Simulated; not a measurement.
A structure of diamane on graphene (layers strained to one cell) off equilibrium:

```
CELL_PARAMETERS angstrom
      2.46582     0.00000     0.00000
     -1.23291     2.13546     0.00000
      0.00000     0.00000    25.25000
ATOMIC_POSITIONS crystal
  C  0.33333 0.66667 0.35644
  C  0.66667 0.33333 0.35644
  C  0.33333 0.66667 0.49901
  C  0.66667 0.33333 0.51900
  C  0.66667 0.33333 0.57999
  C  0.00000 0.00000 0.59998
  H  0.33333 0.66667 0.45545
  H  0.00000 0.00000 0.64355
```

Level of theory: PBE+D3(BJ) (plane waves to 420 eV, PAW). Spin–orbit coupling is left out. Its k-point mesh 21×21×1, Fermi–Dirac width 0.05 eV. A dipole correction is on.

### Question
What forces act on the atoms (eV/Å, in the order given)?

### Answer
```json
[
 {"atom": "C1", "Fx": "0.000", "Fy": "0.000", "Fz": "-0.049"},
 {"atom": "C2", "Fx": "0.000", "Fy": "0.000", "Fz": "-0.064"},
 {"atom": "C3", "Fx": "0.000", "Fy": "0.000", "Fz": "0.466"},
 {"atom": "C4", "Fx": "0.000", "Fy": "0.000", "Fz": "-0.481"},
 {"atom": "C5", "Fx": "0.000", "Fy": "0.000", "Fz": "0.490"},
 {"atom": "C6", "Fx": "0.000", "Fy": "0.000", "Fz": "-0.533"},
 {"atom": "H7", "Fx": "0.000", "Fy": "0.000", "Fz": "-0.040"},
 {"atom": "H8", "Fx": "0.000", "Fy": "0.000", "Fz": "0.211"}
]
```
